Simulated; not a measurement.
## Effect of uniaxial stress, 3 GPa compression along z on AlV4C3

Start from AlV$_{4}$C$_{3}$ (space group P6_3/mmc, No. 194; a = 2.8907 Å, c = 22.5737 Å; a cell from a computed database, its experimental status unchecked). Axes: x lies along a and z along c of the hexagonal cell.

It is then changed as follows: uniaxial stress, 3 GPa compression along z; all other stress components relax to zero.

Level of theory: PBEsol, PAW, cutoff 420 eV, scalar-relativistic without spin-orbit coupling. k-mesh 15×15×2 (Γ-centred); smearing 0.05 eV (Fermi–Dirac).

```csv
quantity,base,changed,shift
volume per atom,10.21 Å³,10.16 Å³,-0.05 Å³
space group,P6_3/mmc (No. 194),P6_3/mmc (No. 194),–
shortest interatomic distance,1.976 Å,1.975 Å,-0.001 Å
energy relative to the base (free energy F),0 meV/atom,+0.8 meV/atom,+0.8 meV/atom
band gap,zero,zero,–
"strain response (xx, yy, zz) (rough)",–,"(+0.17, +0.17, −0.81) %",–
```

Final structure:

```yaml
crystal:
  lattice:
    - [2.89546, 0.00000, 0.00000]
    - [-1.44773, 2.50754, 0.00000]
    - [0.00000, 0.00000, 22.39159]
  atoms:
    - { symbol: Al, position: [0.33333, 0.66667, 0.25000] }
    - { symbol: Al, position: [0.66667, 0.33333, 0.75000] }
    - { symbol: V, position: [0.00000, 0.00000, 0.84522] }
    - { symbol: V, position: [0.00000, 0.00000, 0.15478] }
    - { symbol: V, position: [0.00000, 0.00000, 0.34522] }
    - { symbol: V, position: [0.00000, 0.00000, 0.65478] }
    - { symbol: V, position: [0.66667, 0.33333, 0.94551] }
    - { symbol: V, position: [0.33333, 0.66667, 0.05449] }
    - { symbol: V, position: [0.33333, 0.66667, 0.44551] }
    - { symbol: V, position: [0.66667, 0.33333, 0.55449] }
    - { symbol: C, position: [0.66667, 0.33333, 0.39218] }
    - { symbol: C, position: [0.33333, 0.66667, 0.60782] }
    - { symbol: C, position: [0.33333, 0.66667, 0.89218] }
    - { symbol: C, position: [0.66667, 0.33333, 0.10782] }
    - { symbol: C, position: [0.00000, 0.00000, 0.50000] }
    - { symbol: C, position: [0.00000, 0.00000, 0.00000] }
```

Without a gap, meshes like the base's 15×15×2 leave anisotropic stresses uncertain by several tenths of a GPa, and small strain energies with them. Beyond what the load breaks, stability against distortions was not tested. Starting moments died away, wholly or in part, for the base; another magnetic solution may exist. All final runs are without spin polarisation.
